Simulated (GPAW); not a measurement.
**σxx against uniaxial strain in fcc Ir (space group 225): C11 (GPAW, PBE)**

```
CELL_PARAMETERS angstrom
      0.00000     1.93347     1.93347
      1.90447     0.00000     1.93347
      1.90447     1.93347     0.00000
ATOMIC_POSITIONS crystal
  Ir 0.00000 0.00000 0.00000
```

Level of theory: PBE, GPAW PAW datasets PBE (gpaw-data 1.0.1) (plane waves; GPAW 25.7.0). Settings: mode = pw; ecut = 585 eV; xc = PBE; kpts = 38 38 38; mesh shift (steps) = 0 0 0; occupations.name = fermi-dirac; occupations.width = 0.05 eV; nbands = -7; convergence.density = 1e-06 e/electron; convergence.energy = 1e-06 eV/electron; symmetry.symmorphic = false; symmetry.tolerance = 0.0005; maxiter = 120. The cell above is the first row's. The rows stretch one cube axis (x) by the strain ε and hold the other two. Stress is positive in tension. In all rows the k mesh is held.

```csv
ε (%),σxx (GPa)
-1.5,?
-1.0,-5.90
-0.5,-2.82
0.0,0.17
0.5,3.05
1.0,5.84
1.5,8.54
```

The 6 complete rows are fitted with a parabola, σxx against ε. Least squares gives σxx = 0.165 + 5.8713·ε - 0.1929·ε². Residuals (row less fit): -0.001, -0.001, 0.005, -0.002, -0.003, 0.002; standard error 0.004 (degrees of freedom: 3). The slope at ε = 0, 5.8713 GPa per cent, gives C11 ≈ 100 × 5.8713 = 587 GPa, for the static lattice.

Estimate the missing σxx (ε = -1.5); what did the run itself give?

σxx = 0.165 + 5.8713 × (-1.5) - 0.1929 × (-1.5)² = -9.076 GPa. The calculation gives -9.08 GPa, which the fit meets to the printed digits. The row lies outside the fitted rows, so this is an extrapolation. From the scatter of the fitted rows alone, a prediction at this place has a standard error of 0.008 GPa, so the miss is 0.5 times that.

Carrying the step between the two nearest rows on in a straight line would have given -8.98, off by 0.10; series whose last step already gives the withheld value aren't shown. The reference cell has the volume at which an earlier scan in this program and functional put its minimum by a fit. The unstrained cell stands at a pressure of -0.17 GPa, and the constants belong to that pressure. Spin polarisation is off. Spin-orbit coupling is off. Without a gap such slopes are sensitive to mesh and smearing. 1 of the planned runs didn't end soundly and are left out. Cutoffs and mesh are single choices, not tested for convergence of this quantity. Series with a scatter that would blur these digits, or in which a gap closes, are not shown. Strain series were run only where this level's volume lies within 10 % of a first guess from the measured size.
